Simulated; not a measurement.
Cell and atoms of amorphous Ge$_{30}$S$_{30}$:

```xyz
60
Lattice="12.1572 -0.0545 0.1259 -0.0545 11.6472 -0.6231 0.1259 -0.6231 10.7854" Properties=species:S:1:pos:R:3 pbc="T T T"
Ge     4.1029    10.9058     7.0112
Ge     2.6923     9.9956     2.7280
Ge     8.8392     0.4517     0.0959
Ge     6.4964     0.3096     8.0555
Ge     4.3579     8.3260     6.8935
Ge     9.7624     7.6741     9.3570
Ge     9.6000    10.7079     5.3084
Ge     1.8054     5.2458     2.1765
Ge     1.2779    10.2578     6.7381
Ge     0.4500     1.9122     0.8420
Ge     0.1687     3.7155     4.8989
Ge     4.8362     1.8000     9.3560
Ge     7.3072     7.8082     1.2722
Ge     7.9992     2.9151     3.3121
Ge     4.9710     4.9286     3.6127
Ge    11.7021    10.2567     1.5619
Ge    11.6165     1.5193     7.7596
Ge     6.3160     5.0121     7.7743
Ge     6.3202     9.5136     8.3550
Ge     5.9077     2.7395     0.8672
Ge     3.5869     4.7500     7.8009
Ge     1.7904     1.7163     5.2334
Ge     8.1636     7.4998     5.1654
Ge     6.0515    10.2018     4.8147
Ge     3.0176     7.4819     4.8153
Ge    11.2677     8.2005     4.3902
Ge    10.0576     4.4777     8.4173
Ge    11.9801     6.9666     0.3940
Ge     4.1644     1.7435     4.1743
Ge     4.8842     6.0262    10.4007
S      6.9110     6.6527     9.2624
S      1.4470     5.5726    -0.1715
S      3.8587     2.8358     2.1573
S     11.0058    10.9768     7.3932
S     10.6464     0.6932     1.7022
S      0.8907     7.9609     5.9355
S      7.5056     0.4327     5.9196
S     10.8291     2.5097     9.5752
S      9.9442     6.2455     4.7827
S     10.6206     2.1719     5.8610
S      1.7291     1.8351     7.5554
S      5.9323     3.0485     4.8570
S      3.4134     7.0342     8.5723
S      5.0002     8.2079     1.3138
S      3.1372     5.1531     5.4563
S      7.7944     9.0053     3.4783
S      8.4722     9.7403     0.0983
S      7.1008     4.5029     1.7370
S      8.4707     9.0398     6.7928
S      4.7641    11.2832     2.9341
S      4.2278    -0.4177     9.9346
S      1.6239    11.4630     1.1375
S      0.4861     7.3566     2.4435
S      9.8789     6.2482     0.0363
S      7.1956     1.0792     1.8856
S      1.2099    11.0938     4.4493
S     12.1123     8.3604    10.1483
S      7.9222     3.4849     8.1215
S     12.1196     3.6073     2.6166
S      6.3467     6.2957     5.6539
```

Calculation: PBE, scalar-relativistic without spin-orbit coupling (plane waves to 420 eV, PAW).

Preparation: random packing, a CHGNet melt and quench, and a DFT relaxation. The hot cell started wider than the set density and was brought back towards it in steps. It is the lowest in DFT energy of 4 quenches. It is a model cell: composition and starting density were chosen by hand, and all elements were melted together. No dispersion term was used. Its density started from a set value of 3.43 and ended at 3.43 g/cm³. Cooling (nominally 43 K/ps over its main leg) ran many orders faster than in experiment, which tends to leave more defects and strain. Values belong to this one cell and scatter from quench to quench. The volume was held where the preparation left it and the shape relaxed, at a PBE pressure of 0.4 GPa.

Cut-offs for bonds: Ge-Ge 2.82 Å, Ge-S 2.74 Å, S-S 2.39 Å.

Q: Give the coordination numbers, mean bond lengths and angles.

A: 
* **Mean coordination of Ge**: 3.27 (1 with 2, 20 with 3, 9 with 4)
* **Mean coordination of S**: 2.60 (12 with 2, 18 with 3)
* **Mean Ge-S bond**: 2.413 Å (spread 0.112 Å, 78 counted)
* **Mean Ge-Ge bond**: 2.627 Å (spread 0.053 Å, 10 counted)
* **Bond angle at Ge**: mean 101.1°, spread 13.8°
* **Bond angle at S**: mean 103.7°, spread 16.3°

Q: List the pairs of like atoms that count as bonded by the rules above.

A: Ge1-Ge5 (2.60 Å), Ge1-Ge4 (2.60 Å), Ge4-Ge12 (2.58 Å), Ge4-Ge19 (2.61 Å), Ge5-Ge25 (2.61 Å), Ge5-Ge19 (2.72 Å), Ge11-Ge22 (2.60 Å), Ge12-Ge20 (2.61 Å), Ge18-Ge21 (2.74 Å), Ge22-Ge29 (2.60 Å).
